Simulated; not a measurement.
Converging the plane-wave cutoff: La2O3 (P3m1, 5 atoms in the cell)

```
La2O3
1.0
    1.97985    -3.42920     0.00000
    1.97985     3.42920     0.00000
    0.00000     0.00000     6.16065
La O
2 3
Direct
  0.33333   0.66667   0.25512
  0.66667   0.33333   0.75300
  0.00000   0.00000   0.00000
  0.33333   0.66667   0.64700
  0.66667   0.33333   0.35300
```

Computed with PBE (plane waves, PAW).

Base settings: basis.ecutwfc = 420 eV; kpoints.mp_grid.grid = 7 7 4; hamiltonian.xc = pbe; hamiltonian.pseudopotentials = {kind: paw} (the program's default PAW files); scf.occupations.method = fermi_dirac; scf.occupations.width = 0.05 eV.

The second cell is the first with its lattice scaled by 0.98.

The mesh stays at the base's, so the ladder's end is converged at best in this setting alone.

The first pressure column holds the program's estimate of the finite-basis (Pulay) stress, which hides part of the cutoff error; the other is without it.

Only quantities that move along the ladder and can be compared are tabulated.

The count of work is k-points × plane waves × bands × iterations; it is no time. 

The starting cell has typed, rounded lattice constants, without a prior relaxation at this level. Its lattice was rescaled by up to half a per cent. One atom was moved a little off its site on purpose.

| basis.ecutwfc | free energy less the last step's (meV/atom) | energy of the compressed cell less the first (meV/atom) | pressure (GPa) | pressure without the Pulay estimate (GPa) | largest difference of a force vector from the last step's (eV/Å) | count of work / last |
|---|---|---|---|---|---|---|
| 145 eV | 13821.54 | 21.52 | 8.14 | -245.09 | 1.751 | 0.066 |
| 170 eV | 8224.99 | 70.17 | 1.89 | -188.62 | 0.898 | 0.098 |
| 190 eV | 5295.92 | 22.42 | -1.57 | -146.45 | 1.321 | 0.12 |
| 210 eV | 3351.44 | 21.13 | -2.19 | -108.51 | 0.613 | 0.13 |
| 230 eV | 2051.80 | 29.05 | 0.11 | -76.60 | 0.138 | 0.15 |
| 250 eV | 1212.79 | 31.06 | 0.90 | -51.77 | 0.219 | 0.14 |
| 295 eV | 334.47 | 26.52 | -0.01 | -18.94 | 0.040 | 0.16 |
| 335 eV | 93.71 | 25.36 | -0.14 | -6.81 | 0.015 | 0.19 |
| 380 eV | 19.45 | 24.41 | -0.17 | -1.93 | 0.001 | 0.23 |
| 420 eV | 4.17 | 24.68 | -0.14 | -0.57 | 0.001 | 0.28 |
| 460 eV | 1.25 | 24.75 | -0.14 | -0.21 | 0.001 | 0.31 |
| 505 eV | 0.91 | 24.75 | -0.14 | -0.15 | 0.001 | 0.36 |
| 565 eV | 0.71 | 24.73 | -0.14 | -0.16 | 0.001 | 0.42 |
| 630 eV | 0.49 | 24.71 | -0.15 | -0.16 | 0.000 | 0.49 |
| 735 eV | 0.40 | 24.70 | -0.15 | -0.15 | 0.000 | 0.63 |
| 840 eV | 0.25 | 24.70 | -0.15 | -0.16 | 0.000 | 0.77 |
| 1010 eV | 0.00 | 24.69 | -0.15 | -0.15 | 0.000 | 1.0 |

Coarsest basis.ecutwfc that holds the free energy within 5 meV/atom of the last step, with all finer ones: 420 eV, at 0.28 of the last step's count of work; the step before is off by 19 meV/atom.

Coarsest basis.ecutwfc that holds the pressure without the Pulay estimate within 0.5 GPa of the last step, with all finer ones: 420 eV, at 0.28 of the last step's count of work; the step before is off by 1.8 GPa.

Coarsest basis.ecutwfc that holds the pressure within 0.2 GPa of the last step, with all finer ones: 295 eV, at 0.16 of the last step's count of work; the step before is off by 1.1 GPa.

The energy difference between the two cells stays within 1 meV/atom of the last step's from 335 eV on, the total only from 505 eV on: much of the error is common to both cells and cancels.

At the lowest cutoff the pressure without the Pulay estimate lies 245 GPa under the last step's, the usual sign of Pulay stress in an incomplete plane-wave basis.

Keys are those of the program.
